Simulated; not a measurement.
Start of a relaxation of (Ga,Ir)2O3 alloy cell GaIrO3 (corundum start), prepared with a machine-learned potential:

```xyz
20
Lattice="2.6029 -4.5262 0.0017 2.6130 1.5127 4.5094 -5.2168 -3.0257 4.5042" Properties=species:S:1:pos:R:3 pbc="T T T"
Ga    -0.0104    -0.0365     1.9026
Ir     0.0184    -3.0023     6.6206
Ir    -2.6692    -1.5164     6.8866
Ga     0.1052    -2.9958     2.6617
Ga     0.0132    -0.0089     4.8308
Ir    -2.6174    -4.5200     4.6924
Ga    -2.5474    -1.4702     4.0771
Ir     2.5723    -1.5537     4.3488
O      1.0450    -4.5133     3.3822
O     -1.7147    -3.0277     7.8878
O     -1.0035    -1.4837     5.6111
O      1.5856    -3.0513     1.1456
O     -1.7421    -5.9932     3.4230
O      0.7474    -1.3527     3.3547
O     -0.8360    -1.6245     1.1354
O     -0.7905    -4.5977     5.5984
O     -1.7007    -3.0580     3.3999
O      3.3472    -3.1933     3.3696
O      1.8565    -2.9510     5.6961
O     -3.4861    -2.9023     5.6164
```

The numbers are results of PBE (plane waves to 420 eV, PAW), not measurements. Spin–orbit coupling is left out. Its k-point mesh 5×4×3, Fermi–Dirac width 0.01 eV.

Held fixed: nothing of the cell; free forces relaxed under 0.03 eV/Å.

**Question.** What does it relax into, and how much energy is released?

**Answer.** The energy falls by 0.549 eV, and the end has space group P1.

```xyz
20
Lattice="2.5857 -4.4925 0.0201 2.6030 1.4874 4.6222 -5.1633 -3.0104 4.6094" Properties=species:S:1:pos:R:3 pbc="T T T"
Ga    -0.0128    -0.0287     2.0070
Ir     0.0308    -3.0134     6.7069
Ir    -2.6079    -1.5257     7.1064
Ga     0.0693    -2.9898     2.6840
Ga     0.0438    -0.0288     4.8981
Ir    -2.5748    -4.4896     4.8639
Ga    -2.5343    -1.4659     4.2631
Ir     2.5917    -1.5448     4.4559
O      1.0261    -4.4920     3.4633
O     -1.5608    -3.0178     8.0870
O     -1.0144    -1.4958     5.7095
O      1.5595    -3.0164     1.2049
O     -1.7639    -5.8468     3.4898
O      0.7594    -1.3646     3.4515
O     -0.8109    -1.6420     1.1886
O     -0.7485    -4.6486     5.7616
O     -1.7714    -3.1109     3.4681
O      3.3426    -3.1975     3.4895
O      1.8781    -2.9104     5.7971
O     -3.4216    -2.8277     5.7588
```
